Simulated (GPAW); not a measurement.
Band structure of AuZn (Cm, 2 atoms in the cell).

```
AuZn
1.0
    3.15000     0.00000     0.00000
    0.00000     3.15000     0.00000
    0.00000     0.00000     3.15000
Zn Au
1 1
Direct
  0.50351   0.50362   0.50110
  0.99649   0.99638   0.99890
```

Level of theory: PBE, GPAW PAW datasets PBE (gpaw-data 1.0.1) (plane waves; GPAW).

Settings: mode = pw; ecut = 850 eV; xc = PBE; kpts = 6 6 6; mesh shift (steps) = 0 0 0; occupations.name = fermi-dirac; occupations.width = 0.136 eV; nbands = -10; convergence.forces = 0.001 eV/Å; symmetry.symmorphic = false; symmetry.tolerance = 0.0005; maxiter = 150; bandpath_npoints = 40.

The starting cell has typed, rounded lattice constants, without a prior relaxation at this level. Its atoms were displaced at random from the sites of space group no. 221. Spin-orbit coupling is off.

Levels in eV from the Fermi level, bands 8 to 15:
```
point      8      9     10     11     12     13     14     15
-----  -----  -----  -----  -----  -----  -----  -----  -----
Γ      -5.48  -3.80  -3.80  -3.80   5.03   5.03   5.03   8.84
X      -5.47  -4.97  -4.97  -3.96  -2.44  10.62  11.07  11.09
M      -4.14  -4.14  -3.24  -2.01  -2.01   0.82   2.45  10.60
R      -6.47  -3.19  -3.19   1.47   3.58   3.71   3.71   3.71
```

Bands cross the Fermi level along this path, so the cell is metallic at this level.
